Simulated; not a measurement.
zinc blende BeS, (001) cell, strained to BeSe (held in plane at the lattice of BeSe): strain +6.20 and +6.20 % in plane, -5.06 % along the normal after relaxing.

```
CELL_PARAMETERS angstrom
      3.66152     0.00000     0.00000
      0.00000     3.66152     0.00000
      0.00000     0.00000     4.62913
ATOMIC_POSITIONS crystal
  Be 0.00000 0.00000 0.00000
  S  0.50000 0.00000 0.25000
  Be 0.50000 0.50000 0.50000
  S  0.00000 0.50000 0.75000
```

Methods: PBE (plane waves to 420 eV, PAW); r2SCAN (plane waves to 500 eV, PAW); HSE06 (plane waves to 420 eV, PAW). Geometries and values that name no level are of the first. No spin–orbit coupling; PBE gaps are too small against experiment. Its k-point mesh 9×9×7, Fermi–Dirac width 0.01 eV. HSE06 ran on meshes of its own (6×6×4); its edges and gaps are taken over the mesh and over extra points off it, mostly where PBE has its edges.

All levels ran on one geometry.

```
level    mesh  gap (eV)  valence edge over the mean potential (eV)  conduction edge (eV)
------  -----  --------  -----------------------------------------  --------------------
PBE     9×9×7      2.54                                       2.44                  4.98
r2SCAN  9×9×7      2.98                                       2.24                  5.21
HSE06   6×6×4       [?]                                        [?]                   [?]
```

What belongs in the gaps?


- HSE06, gap (eV): 3.48
- HSE06, valence edge over the mean potential (eV): 1.79
- HSE06, conduction edge (eV): 5.27
